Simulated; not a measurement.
Worked example: self-consistent single point of the (110) slab of MgSe (cut from a parent of space group no. 216; 8 atoms in the cell).

Method of the run: PBEsol, default PAW files made with PBE (plane waves).

The change in words: vacuum of 8 angstrom (first run: 14 Å); efield.axis: default → 3; efield.dipole_correction: default → true. Reference geometry:
```
CELL_PARAMETERS angstrom
      5.90817     0.00000     0.00000
      0.00000     4.17771     0.00000
      0.00000     0.00000    20.26661
ATOMIC_POSITIONS crystal
  Mg 0.00000 0.25000 0.44847
  Mg 0.50000 0.75000 0.34540
  Mg 0.00000 0.25000 0.65460
  Mg 0.50000 0.75000 0.55153
  Se 0.25000 0.25000 0.34540
  Se 0.75000 0.75000 0.44847
  Se 0.25000 0.25000 0.55153
  Se 0.75000 0.75000 0.65460
```

Reference input (self-consistent single point, DFT, PBEsol, plane waves, default PAW files made with PBE): basis.ecutwfc = 420 eV; kpoints.mp_grid.grid = 3 5 1; hamiltonian.xc = pbesol; hamiltonian.pseudopotentials = {kind: paw} (the program's default PAW files); scf.occupations.method = fermi_dirac; scf.occupations.width = 0.05 eV. This run's input differs from it in these lines:

Input:
```diff
@@ -4,12 +4,12 @@
     - [0.000000, 4.177707, 0.000000]
-    - [0.000000, 0.000000, 20.266610]
+    - [0.000000, 0.000000, 14.266598]
   atoms:
-    - { symbol: Mg, position: [0.000000, 0.250000, 0.448467] }
-    - { symbol: Mg, position: [0.500000, 0.750000, 0.345396] }
-    - { symbol: Mg, position: [0.000000, 0.250000, 0.654604] }
-    - { symbol: Mg, position: [0.500000, 0.750000, 0.551533] }
-    - { symbol: Se, position: [0.250000, 0.250000, 0.345396] }
-    - { symbol: Se, position: [0.750000, 0.750000, 0.448467] }
-    - { symbol: Se, position: [0.250000, 0.250000, 0.551533] }
-    - { symbol: Se, position: [0.750000, 0.750000, 0.654604] }
+    - { symbol: Mg, position: [0.000000, 0.250000, 0.426794] }
+    - { symbol: Mg, position: [0.500000, 0.750000, 0.280375] }
+    - { symbol: Mg, position: [0.000000, 0.250000, 0.719625] }
+    - { symbol: Mg, position: [0.500000, 0.750000, 0.573206] }
+    - { symbol: Se, position: [0.250000, 0.250000, 0.280375] }
+    - { symbol: Se, position: [0.750000, 0.750000, 0.426794] }
+    - { symbol: Se, position: [0.250000, 0.250000, 0.573206] }
+    - { symbol: Se, position: [0.750000, 0.750000, 0.719625] }
 basis:
@@ -23,2 +23,5 @@
     kind: paw
+efield:
+  axis: 3
+  dipole_correction: true
 scf:
@@ -30,3 +33,2 @@
   eigenvalues: true
-  stress: true
```

Log, with long lists cut:

```
SCF iter   1: F=—  HF=-29352.527386 eV  |F-HF|=—  |Δ(HF+E_count)|=         —  Δρ=1.83e-3  dr2=2.03e-2  ethr=1.77e-3  p=0.000 e·Å  D=9.92e-15 V/Å  ΔV_dip=-0.00 eV  dr2_dipole=4.25e-7  V_vac-E_F(+/−)=3.93/3.94 eV  ⟨swp⟩=7.3  Hψ=1499  notcnv=0  defer=6
all-band conjugate gradients solve this SCF's bands
efield: sawtooth ramp at fractional position 0.9500 (placed from the atoms, in the widest stretch of the axis that holds none …
   [... lines left out ...]
WARN: efield: at this solve's end the planar-averaged density reaches 2.10e-3 e/Å³ inside the ramp window [0.8799, 0.1201] (bound 1e-5 e/Å³) …
SCF 1 converged in 7 iterations: F = -29352.528100 eV  dr2 = 6.07e-8
Free energy (F): -29352.528100 eV
Internal energy: -29352.528100 eV  (E = F + TS)
E sigma→0 (E₀):  -29352.528100 eV
Fermi energy:    1.572094 eV
Dipole field:    D = -0.000118 V/Å  (p = -0.000230 e·Å, saw-weighted, corrected)
Work function:   Φ+ = withheld (plateau slope 1.8e-1 eV/Å)   Φ− = withheld (plateau slope 1.2e-1 eV/Å)
Levels:          The Fermi level and band energies are counted from a zero that moves with the ramp; work functions are not
Vacuum region:   at the solve's end the planar-averaged density reaches 2.10e-3 e/Å³ inside the ramp window [0.8799, 0.1201] (bound 1e-5 e/Å³)
--- Forces (eV/Å), atoms counted from 1 ---
  atom   1  Mg     0.14416599    -0.00000000    -0.08792562
  atom   2  Mg    -0.75159672     0.00000000     0.80943944
  atom   3  Mg    -0.75154307     0.00000000    -0.80951512
  atom   4  Mg     0.14417982    -0.00000000     0.08775592
  atom   5  Se     0.44787294    -0.00000000    -0.61275294
  atom   6  Se     0.15953687    -0.00000000    -0.35720951
  atom   7  Se     0.15954186    -0.00000000     0.35745673
  atom   8  Se     0.44791379    -0.00000000     0.61287770
```

The run converged in 7 iterations. Against the reference run the free energy is nearly the same (within 1 meV/atom), the largest force moves little (1.107 to 1.105 eV/Å) and the gap on the mesh goes from 2.025 to 1.992 eV.

The starting cell comes from a database of computed structures (which also holds hypothetical and non-ambient phases and stackings), without a prior relaxation at this level. The slab is cut from that crystal, and its faces are unrelaxed. Its lattice was rescaled by up to half a per cent. Spin polarisation is off, though cut faces can carry moments; a gap of a slab can lie between surface states. Forces in this geometry exceed 1 eV/Å.
